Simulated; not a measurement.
Step 3 of the relaxation of S on the O site in beta Ga2O3, charge +1: positions (Å) and forces (eV/Å). Method: PBE, PAW (plane waves to 420 eV). 2×2×2 shifted k-points, spin-polarised from a moment of 1 μB. The relaxation began from the geometry relaxed at the charge before, with small random moves. Other starts of this defect can end lower.

```
120
Lattice="12.4550 0.0000 0.0019 0.0000 9.2503 0.0000 -2.7845 0.0000 11.4200" Properties=species:S:1:pos:R:3:forces:R:3 pbc="T T T"
Ga     0.2360    -0.2144     4.6080   -0.0786    0.2290   -0.0876
Ga     1.6056     1.5427     1.7890   -0.0957    0.0040   -0.0244
Ga     3.3323    -0.0114     3.9050   -0.0891   -0.0347   -0.0206
Ga     4.8425     1.5402     1.1578   -0.0513    0.0112    0.0258
Ga     6.1363     1.5409     4.5701    0.1347   -0.0063   -0.0095
Ga     7.7432    -0.0333     1.7475    0.1021    0.0452    0.1183
Ga     9.1709     1.5349     4.0237    0.3462    0.0252    0.0208
Ga    10.9930    -0.0441     1.1846    0.0457    0.2925    0.1555
S     -0.9963     1.5383     3.9912    0.1009    0.0165    0.0716
O      1.8812     0.0108     0.6194   -0.0378    0.0116    0.0268
O      1.4488    -0.0230     3.1988    0.1256   -0.1496   -0.0382
O      3.4862     1.5416     2.4855    0.1190    0.0028   -0.1005
O      2.9555     1.5402     5.0729    0.0785    0.0193    0.0509
O      5.8172    -0.0089     1.4587    0.0417   -0.0087    0.0090
O      5.2321    -0.0304     4.2532   -0.0469   -0.0047   -0.0233
O      8.1154     1.5397     0.6316   -0.0585    0.0199   -0.0854
O      7.4885     1.5392     3.2148   -0.2374    0.0100   -0.0069
O      9.6203    -0.0483     2.4772   -0.0947   -0.0784   -0.0384
O      9.1083    -0.0401     5.1230   -0.0659   -0.0643    0.0487
O     12.0117     1.5419     1.5899   -0.1173   -0.0088   -0.0659
Ga    -1.3778    -0.0004    10.2482   -0.0209    0.0733   -0.1017
Ga     0.1723     1.5331     7.5363   -0.0921    0.0576   -0.0799
Ga     1.9291    -0.0037     9.6356   -0.0959   -0.0056   -0.0547
Ga     3.4270     1.5420     6.8782   -0.0770   -0.0068   -0.0180
Ga     4.8563     1.5407    10.2489    0.0740   -0.0047    0.0216
Ga     6.3682    -0.0036     7.5047    0.0549   -0.0008   -0.0150
Ga     8.1253     1.5427     9.6298    0.0969   -0.0183   -0.0791
Ga     9.6609    -0.0148     6.9157    0.0816    0.0972   -0.2331
O     -2.3738     1.5422     9.9247    0.0224    0.0038    0.0610
O      0.5703    -0.0252     6.3858    0.0640   -0.0709    0.1602
O     -0.0153     0.0066     8.9329   -0.0007   -0.0180    0.0522
O      2.0762     1.5387     8.2111    0.0718    0.0070    0.0139
O      1.5566     1.5401    10.7941    0.0275   -0.0056    0.0108
O      4.4269    -0.0005     7.1669    0.0238    0.0034    0.0135
O      3.8629    -0.0001     9.9607   -0.0242   -0.0187   -0.0087
O      6.7241     1.5414     6.3283   -0.0676    0.0031    0.0210
O      6.2191     1.5415     8.9315   -0.0351   -0.0010    0.0097
O      8.2986     0.0055     8.2057   -0.0650    0.0112    0.0975
O      7.8007     0.0061    10.8059   -0.0194   -0.0016   -0.0052
O     10.7001     1.5428     7.0349   -0.0336   -0.0015    0.1377
Ga     0.2387     3.2888     4.6153   -0.1008   -0.2181   -0.1600
Ga     1.5585     4.6357     1.7749   -0.0750   -0.0475    0.0812
Ga     3.3284     3.0964     3.9060   -0.0568   -0.0049   -0.0310
Ga     4.8296     4.6318     1.1682   -0.1055   -0.0312   -0.0003
Ga     6.2528     4.6384     4.5429    0.1284   -0.0333    0.0190
Ga     7.7480     3.1171     1.7490    0.0835   -0.0756    0.0870
Ga     9.5260     4.6356     3.8947    0.0610   -0.1316    0.0604
Ga    11.0013     3.1295     1.1813    0.0353   -0.2294    0.1356
O     -0.9677     4.6461     4.2709    0.0739    0.0847    0.0065
O      1.8744     3.0764     0.6180   -0.0194   -0.0411    0.0055
O      1.4462     3.1048     3.1955    0.1217    0.1594    0.0222
O      3.4673     4.6402     2.4806    0.0960    0.0077   -0.0229
O      2.9037     4.6227     5.0882    0.0186   -0.0133    0.0031
O      5.8200     3.0887     1.4575    0.0347    0.0032    0.0094
O      5.2301     3.1107     4.2531   -0.0499    0.0127   -0.0242
O      8.1185     4.6433     0.6033   -0.0101    0.0036    0.0031
O      7.5975     4.6353     3.2159   -0.1258    0.0305   -0.0176
O      9.6261     3.1317     2.4703   -0.1172    0.0666   -0.0394
O      9.1163     3.1193     5.1139   -0.1014    0.0436    0.0292
O     12.0547     4.6239     1.4889   -0.0154    0.0701   -0.0501
Ga    -1.3760     3.0860    10.2422   -0.0666   -0.0773   -0.0281
Ga     0.1593     4.6386     7.5582   -0.0916   -0.0130   -0.1140
Ga     1.9249     3.0809     9.6347   -0.0602    0.0462   -0.0389
Ga     3.4229     4.6262     6.8814   -0.0627    0.0104    0.0205
Ga     4.8510     4.6256    10.2368    0.0456    0.0247   -0.0851
Ga     6.3674     3.0864     7.5046    0.0591    0.0026   -0.0199
Ga     8.1335     4.6294     9.6281    0.0591    0.0033   -0.0464
Ga     9.6554     3.0997     6.9063    0.1245   -0.1253   -0.1988
O     -2.3779     4.6209     9.9501    0.0031    0.0265    0.0012
O      0.5766     3.1025     6.3906    0.0507    0.0384    0.1587
O     -0.0145     3.0796     8.9337    0.0240   -0.0270    0.0224
O      2.0745     4.6324     8.2185    0.0919   -0.0143    0.0412
O      1.5565     4.6229    10.7974    0.0103   -0.0124    0.0260
O      4.4257     3.0845     7.1667    0.0209    0.0051    0.0065
O      3.8611     3.0796     9.9572   -0.0228    0.0163   -0.0013
O      6.7285     4.6244     6.3375   -0.0443    0.0146    0.0050
O      6.2241     4.6230     8.9292   -0.0375   -0.0027    0.0452
O      8.3007     3.0751     8.2035   -0.0864    0.0004    0.0904
O      7.8001     3.0781    10.8021   -0.0112    0.0103    0.0424
O     10.6758     4.6221     7.1616   -0.0018    0.0703    0.0704
Ga     0.0420     6.1619     4.5599   -0.2120    0.0058   -0.0254
Ga     1.5592     7.6997     1.7759   -0.0526    0.0589    0.0861
Ga     3.3041     6.1662     3.9192   -0.1194    0.0145   -0.0674
Ga     4.8289     7.6971     1.1677   -0.1161    0.0359    0.0180
Ga     6.2518     7.6902     4.5443    0.1274    0.0412    0.0007
Ga     7.7584     6.1656     1.7913    0.0801    0.0111    0.0676
Ga     9.5209     7.6943     3.9103    0.0564    0.0954   -0.0166
Ga    11.0599     6.1738     1.1810    0.0982   -0.0700    0.1023
O     -0.9706     7.6779     4.2801    0.0244   -0.0853   -0.0321
O      1.8822     6.1676     0.6133    0.0153    0.0121   -0.0191
O      1.3819     6.1706     3.2221    0.0780   -0.0300   -0.0321
O      3.4668     7.6919     2.4809    0.1249   -0.0059   -0.0340
O      2.9061     7.7101     5.0881    0.0301    0.0154    0.0093
O      5.8261     6.1649     1.4571    0.0689    0.0042    0.0228
O      5.2324     6.1643     4.2637   -0.0548    0.0018   -0.0301
O      8.1194     7.6906     0.6059   -0.0161   -0.0265   -0.0269
O      7.5973     7.6909     3.2173   -0.1288   -0.0175    0.0068
O      9.6921     6.1635     2.4923    0.0075    0.0311   -0.0533
O      9.1858     6.1605     5.0831   -0.0368    0.0221    0.0178
O     12.0542     7.7195     1.4943   -0.0059   -0.0882   -0.0497
Ga    -1.3922     6.1670    10.2433   -0.0209    0.0119   -0.0269
Ga     0.1602     7.6867     7.5551   -0.0899    0.0590   -0.0933
Ga     1.9292     6.1655     9.6430   -0.0840   -0.0002   -0.0665
Ga     3.4264     7.7078     6.8806   -0.0839   -0.0193    0.0238
Ga     4.8514     7.7025    10.2371    0.0586   -0.0030   -0.0488
Ga     6.3705     6.1662     7.5025    0.0677   -0.0064   -0.0304
Ga     8.1332     7.7040     9.6299    0.0571    0.0175   -0.0539
Ga     9.6604     6.1652     6.8817    0.1377   -0.0059   -0.0888
O     -2.3771     7.7148     9.9501    0.0009   -0.0381    0.0168
O      0.5111     6.1645     6.3558    0.0716   -0.0221    0.0648
O     -0.0159     6.1663     8.9452    0.0294   -0.0012    0.0347
O      2.0765     7.7024     8.2192    0.0818   -0.0060    0.0231
O      1.5550     7.7094    10.7978    0.0147   -0.0144    0.0171
O      4.4274     6.1658     7.1628    0.0099    0.0036    0.0020
O      3.8600     6.1649     9.9400   -0.0188   -0.0024    0.0131
O      6.7255     7.7079     6.3388   -0.0353   -0.0243    0.0064
O      6.2243     7.7080     8.9316   -0.0315    0.0079    0.0216
O      8.3047     6.1654     8.1967   -0.0826    0.0038    0.0807
O      7.8068     6.1685    10.8059   -0.0396   -0.0061   -0.0478
O     10.6747     7.7082     7.1651    0.0011   -0.0683    0.0630
```

The cell's energy here lies 0.042 eV above the relaxed end, reached after 9 steps.
